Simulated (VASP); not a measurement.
# Si: energy against volume

Si (diamond, Fd-3m, 19.715 Å³/atom and stress up to 0.01 GPa in the relaxed cell, cube axes along x, y and z) under an equal strain ε along all three axes. LDA in VASP (plane waves, PAW), 480 eV, 10×10×10 Γ-centred mesh, Gaussian smearing 0.05 eV; ions are relaxed, or left where forces stay under 0.02 eV/Å, within the symmetry of each cell.

Here V stands for volume and E for E less E0.

| volume (Å³/atom) | E less E0 (meV/atom) | pressure (GPa) |
|---|---|---|
| 17.9934 | ? | ? |
| 18.5557 | 22.94 | 6.65 |
| 18.8411 | 12.71 | 4.82 |
| 19.1295 | 5.57 | 3.10 |
| 19.4208 | 1.38 | 1.50 |
| 19.7151 | 0.00 | -0.01 |
| 20.0123 | 1.30 | -1.41 |
| 20.3125 | 5.15 | -2.71 |
| 20.6156 | 11.43 | -3.93 |
| 20.9218 | 20.00 | -5.06 |

The 9 complete rows are fitted with the third-order Birch-Murnaghan form, a cubic in V^(-2/3), E against V. With u = V^(-2/3) - 0.137, the rows have u = 0.005675, 0.004231, 0.002808, 0.001406, 0.000025, -0.001335, -0.002675, -0.003995, -0.005295. Least squares gives E = 0.002 - 23.7·u + 712532·u² + 687666·u³. Residuals (row less fit): -0.001, 0.001, 0.001, 0.001, -0.002, -0.002, -0.001, 0.005, -0.003; standard error 0.003 (degrees of freedom: 5). Its minimum lies at u = 0.000017, so V0 = (0.137017)^(-3/2) = 19.72. There d²E/du² = 1425000 and d³E/du³ = 4126000, so B0 = (4/9) × 19.72^(-7/3) × 1425000 × 0.160218 = 96.6 GPa (the last factor turns the table's units into GPa), and B0' = 4 + (2/3) × 0.137017 × (4126000)/1425000 = 4.3. B0' rests on the cubic coefficient alone and has a standard error well under 0.1 from these residuals.

### Question
Predict the withheld E at V = 17.9934 from the fit, and compare with the calculation.

### Answer
u = 0.008632, so E = 0.002 - 23.7 × 0.008632 + 712532 × 0.008632² + 687666 × 0.008632³ = 53.331 meV/atom. The calculation gives 53.26 meV/atom, 0.071 meV/atom below the prediction (0.1 % of the range of E in the table). The row lies outside the fitted rows, so this is an extrapolation. The scatter of the fitted rows lies at the last printed digit.

Other structures, which can take over under pressure, weren't tried. The same form fitted to the pressure column gives B0' = 4.3; series where the two differ by over 0.4 aren't shown. Rows are the converged runs of the series near zero and its far end, less any whose ions stayed unrelaxed beside relaxed ones; series whose fitted rows scatter by over a few per cent of the range, as at a crossing or softening among them, aren't shown in this form.
